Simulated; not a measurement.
## BaS: energy against strain

BaS (rock salt, Fm-3m, 33.212 Å³/atom at rest) under an equal strain ε in the (001) plane with the normal axis free, as in a coherent film. PBE in a plane-wave DFT program (PAW, default set), 420 eV, 9×9×9 Γ-centred mesh, Fermi-Dirac smearing 0.05 eV; ions are relaxed within the symmetry of each cell.

Here s stands for strain and y for E less E0.

```csv
strain (%),E less E0 (meV/atom)
-3.00,?
-1.50,4.96
-1.00,2.15
-0.50,0.52
0.00,0.00
0.50,0.52
1.00,2.02
1.50,4.43
```

Task: Using a parabola, estimate the missing y at s = -3.00 from the other rows, showing the fit.

Result: Least squares gives y = -0.001 - 0.1321·s + 2.0871·s². Residuals (row less fit): 0.067, -0.068, -0.067, 0.001, 0.065, 0.066, -0.067; standard error 0.082 (degrees of freedom: 4). Twice the quadratic coefficient over the volume, 2 × 2.0871 meV × 10⁴ × 0.1602 / 33.212 Å³, is twice the biaxial elastic modulus of this plane = 201 ± 3 GPa. At the withheld row, y = -0.001 - 0.1321 × (-3.0) + 2.0871 × (-3.0)² = 19.179 meV/atom. The calculation gives 21.25 meV/atom, 2.071 meV/atom above the prediction (9.7 % of the range of y in the table). The row lies outside the fitted rows, so this is an extrapolation. From the scatter of the fitted rows alone, a prediction at this place has a standard error of 0.312 meV/atom, so the miss is 6.6 times that.

One order more, fitted to all 13 runs of the series, follows each within 0.03, so the miss is the next term of a smooth law. Rows are the converged runs of the series near zero and its far end; series whose fitted rows scatter by over a few per cent of the range, as at a crossing or softening among them, aren't shown in this form. Most that stay on the fit to the last digits aren't either.
